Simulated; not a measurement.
Defect: Zn-vacancy pair (Zn on one host Ru site, one Ru site vacant) in hcp Ru, neutral cell. The step: direct exchange of Zn with the vacancy (Zn-vacancy distance between ideal sites 2.66 Å throughout); the atom moves 2.49 Å along (-0.63, -0.31, 0.47) of the unit cell; the moving atom starts with neighbours 2 Ru at 2.65, 3 Ru at 2.71, 4 Ru at 2.75, 2 Ru at 2.79 Å and ends with 2 Ru at 2.65, 3 Ru at 2.71, 4 Ru at 2.75, 2 Ru at 2.79 Å. DFT values are from the program (plane-wave PAW, 420 eV unless said) in a cell of 36 host sites, spin-restricted, static, with no finite-size correction. Forms of the defect that were not tried may lie lower. For the PBE band: the saddle point's order was not checked, and it lies on a symmetry element of the cell, where a band can be held.

```json
[
 {"Level": "CHGNet universal potential (has no charge state), its own band", "Forward barrier (eV)": "0.28", "Cost of the band or of the saddle's single point": "-"},
 {"Level": "PBE, a 2×2×2 k-point mesh shifted by half a step along c, band relaxed", "Forward barrier (eV)": "0.81", "Cost of the band or of the saddle's single point": "about 40 core-minutes (a rough figure)"},
 {"Level": "PBE, a 4×4×4 k-point mesh shifted by half a step along c, same geometries", "Forward barrier (eV)": "0.83", "Cost of the band or of the saddle's single point": "very roughly 11 core-minutes"},
 {"Level": "r2SCAN at 500 eV, a 2×2×2 k-point mesh shifted by half a step along c, same geometries", "Forward barrier (eV)": "?", "Cost of the band or of the saddle's single point": "roughly 5 core-minutes"}
]
```

Complete the blanks.


- r2SCAN at 500 eV, a 2×2×2 k-point mesh shifted by half a step along c, same geometries, Forward barrier (eV): 0.78

The program is an electronic-structure code.
